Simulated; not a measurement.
The parent structure is CsSnI3 in the cubic perovskite structure (space group Pm-3m, No. 221; a = 6.271 Å). Axes: x, y, z lie along the cube axes.

(Cell as relaxed with PBE.)

Levels (PAW, earlier PAW set): PBE (420 eV, without spin-orbit coupling); r2SCAN (500 eV, scalar-relativistic without spin-orbit coupling).

Each level relaxes its own structure.

```tsv
base	PBE	r2SCAN
volume per atom	49.33 Å³	48.25 Å³
lattice parameter a	6.271 Å	6.225 Å
band gap	0.45 eV	0.46 eV
```

Perturbation: biaxial strain −0.17 %, plane normal [001], relaxed out of plane (Cartesian); in-plane vectors clamped, the third vector and the atoms free.

```csv
quantity,PBE,r2SCAN
energy relative to the base (free energy F),+0.1 meV/atom,(withheld)
volume per atom,49.33 Å³,(withheld)
shift of the gap caused by the change,-0.02 eV,(withheld)
hole mass,0.048 mₑ (at R),(withheld)
```

Q: Predict the r2SCAN column.

A: 
- energy relative to the base (free energy F), r2SCAN: 0.0 meV/atom
- volume per atom, r2SCAN: 48.12 Å³
- shift of the gap caused by the change, r2SCAN: -0.02 eV
- hole mass, r2SCAN: 0.041 mₑ (at R)

PBE's volume per atom lies 1.21 Å³ above r2SCAN's (2.5 %); the two agree on the shift of the gap caused by the change. Neither level is exact; r2SCAN is the comparison here, not a measurement.

Spin-orbit coupling, missing from the scalar runs, can matter with I. Effective masses come from finite differences of ±0.01 Å⁻¹. Whether these cells are dynamically stable was not tested. Many cubic perovskites are stable only at high temperature; tilts and polar distortions were not tested.
